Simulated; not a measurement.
A run: Ge with a change (Ge interstitial (started 2.35 Å from the nearest host atom), symmetric start); the program, PBE, PAW, cutoff 420 eV, spin-orbit coupling left out.

Input:

Input:
```yaml
crystal:
  lattice:
    - [0, 5.7616778016, 5.7616778016]
    - [5.7616778016, 0, 5.7616778016]
    - [5.7616778016, 5.7616778016, 0]
  atoms:
    - { symbol: Ge, position: [0.25, 0.25, 0.25] }
    - { symbol: Ge, position: [0.25, 0.25, 0.75] }
    - { symbol: Ge, position: [0.25, 0.75, 0.25] }
    - { symbol: Ge, position: [0.25, 0.75, 0.75] }
    - { symbol: Ge, position: [0.75, 0.25, 0.25] }
    - { symbol: Ge, position: [0.75, 0.25, 0.75] }
    - { symbol: Ge, position: [0.75, 0.75, 0.25] }
    - { symbol: Ge, position: [0.75, 0.75, 0.75] }
    - { symbol: Ge, position: [0.375, 0.375, 0.375] }
    - { symbol: Ge, position: [0.375, 0.375, 0.875] }
    - { symbol: Ge, position: [0.375, 0.875, 0.375] }
    - { symbol: Ge, position: [0.375, 0.875, 0.875] }
    - { symbol: Ge, position: [0.875, 0.375, 0.375] }
    - { symbol: Ge, position: [0.875, 0.375, 0.875] }
    - { symbol: Ge, position: [0.875, 0.875, 0.375] }
    - { symbol: Ge, position: [0.875, 0.875, 0.875] }
    - { symbol: Ge, position: [0.0833333333, 0.0833333333, 0.0833333333] }
basis: { ecutwfc: 420, ecutrho_ratio: 4, xc_grid: 2, fft_grid_basis: typed }
kpoints: { mp_grid: { grid: [5, 5, 5] } }
hamiltonian:
  xc: pbe
  dispersion: none
  pseudopotentials: { kind: paw }
scf: { occupations: { method: fermi_dirac, width: 0.05 }, convergence: { dr2_threshold: 0.0000000017 } }
relax: { f_tol: 0.02, max_steps: 45 }
output: { forces: true, stress: true }
checkpoint: { write: state.ck, write_every: 1000 }
```

Output (explanatory and most iteration lines left out):

```
Relaxation: its limit of steps is 45 (relax.max_steps)
Pseudopotential: Ge, paw, valence charge 14
Crystal: 17 atoms, lattice volume = 382.540 Å³
Basis set: ecut = 420 eV, 7391 PW (Γ), exchange–correlation on 120×120×120 points (8 copies of the dense FFT grid, shifted against one another)
Bands: 143, of which v1, the nominal top of the filled ones, is band 119 counted from 1 (118 counted from 0)
Symmetry: 6 space group operations
Space group: R3m (ITA 160), of the structure as read, at distance tolerance 7.3e-5 Å
k-points: 19 of 125 (time reversal used)
Functional: x = pbe(κ = 0.804, μ = 0.2195149727645171), c = pbe(β = 0.06672455060314922)
SCF iter   1: F=—  HF=-73010.224885 eV  |F-HF|=—  |Δ(HF+E_count)|=         —  Δρ=3.26e-3  dr2=1.40e-1  ethr=1.77e-3  ⟨swp⟩=6.0  Hψ=9637  notcnv=0  defer=15
SCF iter   2: F=—  HF=-73010.195598 eV  |F-HF|=—  |Δ(HF+E_count)|=   2.93e-2  Δρ=2.03e-3  dr2=3.23e-2  ethr=5.88e-5  ⟨swp⟩=2.0  Hψ=5630  notcnv=0  defer=222
SCF 1 converged in 10 iterations: F = -73010.184645 eV  dr2 = 1.15e-9
relax step   1: F+E_penalty+E_count = -73010.18464528 eV  Δ(F+E_penalty+E_count) = +0.000e0 eV  max|allowed force component| = 2.143e0 eV/Å  Δτ_max = 0.0000 Å  (10 SCF iters, accepted)
Crystal: 17 atoms, lattice volume = 382.540 Å³
SCF iter   1: F=—  HF=-73011.114938 eV  |F-HF|=—  |Δ(HF+E_count)|=         —  Δρ=7.01e-3  dr2=1.58e-1  ethr=6.87e-5  ⟨swp⟩=1.5  Hψ=8869  notcnv=0  defer=174
SCF iter   2: F=—  HF=-73011.101551 eV  |F-HF|=—  |Δ(HF+E_count)|=   1.34e-2  Δρ=1.60e-3  dr2=2.14e-2  ethr=6.66e-5  ⟨swp⟩=2.4  Hψ=3410  notcnv=0  defer=174
SCF 2 converged in 10 iterations: F = -73011.096759 eV  dr2 = 5.75e-10
relax step   2: F+E_penalty+E_count = -73011.09675939 eV  Δ(F+E_penalty+E_count) = -9.121e-1 eV  max|allowed force component| = 5.567e-1 eV/Å  Δτ_max = 0.1801 Å  (10 SCF iters, accepted)
Crystal: 17 atoms, lattice volume = 382.540 Å³
SCF iter   1: F=—  HF=-73011.350227 eV  |F-HF|=—  |Δ(HF+E_count)|=         —  Δρ=7.04e-3  dr2=1.37e-1  ethr=6.92e-4  ⟨swp⟩=4.6  Hψ=6074  notcnv=0  defer=184
SCF iter   2: F=—  HF=-73011.337519 eV  |F-HF|=—  |Δ(HF+E_count)|=   1.27e-2  Δρ=1.37e-3  dr2=1.00e-2  ethr=5.77e-5  ⟨swp⟩=2.0  Hψ=3991  notcnv=0  defer=192
SCF 3 converged in 10 iterations: F = -73011.335170 eV  dr2 = 2.12e-10
relax step   3: F+E_penalty+E_count = -73011.33516956 eV  Δ(F+E_penalty+E_count) = -2.384e-1 eV  max|allowed force component| = 2.108e-1 eV/Å  Δτ_max = 0.2000 Å  (10 SCF iters, accepted)
Crystal: 17 atoms, lattice volume = 382.540 Å³
SCF iter   1: F=—  HF=-73011.359903 eV  |F-HF|=—  |Δ(HF+E_count)|=         —  Δρ=2.38e-3  dr2=1.38e-2  ethr=6.27e-5  ⟨swp⟩=5.4  Hψ=5887  notcnv=0  defer=193
SCF iter   2: F=—  HF=-73011.358996 eV  |F-HF|=—  |Δ(HF+E_count)|=   9.07e-4  Δρ=4.49e-4  dr2=1.06e-3  ethr=5.82e-6  ⟨swp⟩=2.1  Hψ=3906  notcnv=0  defer=187
SCF 4 converged in 9 iterations: F = -73011.358629 eV  dr2 = 2.66e-10
relax step   4: F+E_penalty+E_count = -73011.35862886 eV  Δ(F+E_penalty+E_count) = -2.346e-2 eV  max|allowed force component| = 9.381e-2 eV/Å  Δτ_max = 0.0600 Å  (9 SCF iters, accepted)
Crystal: 17 atoms, lattice volume = 382.540 Å³
SCF iter   1: F=—  HF=-73011.371560 eV  |F-HF|=—  |Δ(HF+E_count)|=         —  Δρ=2.01e-3  dr2=1.32e-2  ethr=5.25e-5  ⟨swp⟩=5.4  Hψ=5668  notcnv=0  defer=192
SCF iter   2: F=—  HF=-73011.370051 eV  |F-HF|=—  |Δ(HF+E_count)|=   1.51e-3  Δρ=3.99e-4  dr2=1.10e-3  ethr=5.57e-6  ⟨swp⟩=2.0  Hψ=3653  notcnv=0  defer=192
SCF 5 converged in 8 iterations: F = -73011.369750 eV  dr2 = 1.19e-9
relax step   5: F+E_penalty+E_count = -73011.36975050 eV  Δ(F+E_penalty+E_count) = -1.112e-2 eV  max|allowed force component| = 5.832e-2 eV/Å  Δτ_max = 0.0901 Å  (8 SCF iters, accepted)
Crystal: 17 atoms, lattice volume = 382.540 Å³
SCF iter   1: F=—  HF=-73011.381411 eV  |F-HF|=—  |Δ(HF+E_count)|=         —  Δρ=5.27e-3  dr2=6.60e-2  ethr=3.76e-4  ⟨swp⟩=4.6  Hψ=5720  notcnv=0  defer=204
[...]
  atom   7  Ge    -0.00648408    -0.00648408    -0.00354117
  atom   8  Ge     0.00273664     0.00273664     0.00273664
  atom   9  Ge    -0.00536818    -0.00536818    -0.00536818
  atom  10  Ge     0.00198228     0.00198228    -0.00005656
  atom  11  Ge     0.00198228    -0.00005656     0.00198228
  atom  12  Ge    -0.00476238    -0.00154406    -0.00154406
  atom  13  Ge    -0.00005656     0.00198228     0.00198228
  atom  14  Ge    -0.00154406    -0.00476238    -0.00154406
  atom  15  Ge    -0.00154406    -0.00154406    -0.00476238
  atom  16  Ge     0.00627272     0.00627272     0.00627272
  atom  17  Ge     0.00771350     0.00771350     0.00771350
--- Stress (GPa, compression-positive) ---
        3.815525       0.062159       0.062159
        0.062159       3.815525       0.062159
        0.062159       0.062159       3.815525
  P = ⅓ Tr σ = 3.8155 GPa (38.155 kbar)
--- Relaxed structure (10 steps of the walk, 9 accepted, 0 SCFs on fresh bases) ---
  atoms:
    - { symbol: Ge, position: [0.21129613623831792, 0.21129613623831792, 0.21129613623831792] }
    - { symbol: Ge, position: [0.2738204654373759, 0.2738204654373759, 0.7026264886116782] }
    - { symbol: Ge, position: [0.2738204654373759, 0.7026264886116782, 0.2738204654373759] }
    - { symbol: Ge, position: [0.26187700290276383, 0.7548970789323383, 0.7548970789323382] }
    - { symbol: Ge, position: [0.7026264886116782, 0.27382046543737587, 0.2738204654373759] }
    - { symbol: Ge, position: [0.7548970789323383, 0.26187700290276383, 0.7548970789323382] }
    - { symbol: Ge, position: [0.7548970789323383, 0.7548970789323383, 0.26187700290276383] }
    - { symbol: Ge, position: [0.7657808328282955, 0.7657808328282955, 0.7657808328282955] }
    - { symbol: Ge, position: [0.3445250247846049, 0.3445250247846049, 0.3445250247846049] }
    - { symbol: Ge, position: [0.38490502547833977, 0.38490502547833977, 0.8557486101558738] }
    - { symbol: Ge, position: [0.38490502547833977, 0.8557486101558738, 0.3849050254783398] }
    - { symbol: Ge, position: [0.39498010394216243, 0.8735418089942538, 0.8735418089942538] }
    - { symbol: Ge, position: [0.8557486101558738, 0.38490502547833977, 0.3849050254783398] }
    - { symbol: Ge, position: [0.8735418089942538, 0.39498010394216243, 0.8735418089942538] }
    - { symbol: Ge, position: [0.8735418089942538, 0.8735418089942538, 0.39498010394216243] }
    - { symbol: Ge, position: [0.8896477988435969, 0.8896477988435969, 0.8896477988435969] }
    - { symbol: Ge, position: [0.08252257730809168, 0.08252257730809168, 0.08252257730809168] }
```

The cell is small, so the values are those of an ordered compound at a high defect concentration; dilute-limit values will differ. The defect started on the symmetric site and kept its symmetry, so it may sit on a saddle. The cell was made from Ge in the diamond structure (space group Fd-3m, No. 227) by this change: Ge interstitial (started 2.35 Å from the nearest host atom). The defect cell is not spin-polarised.
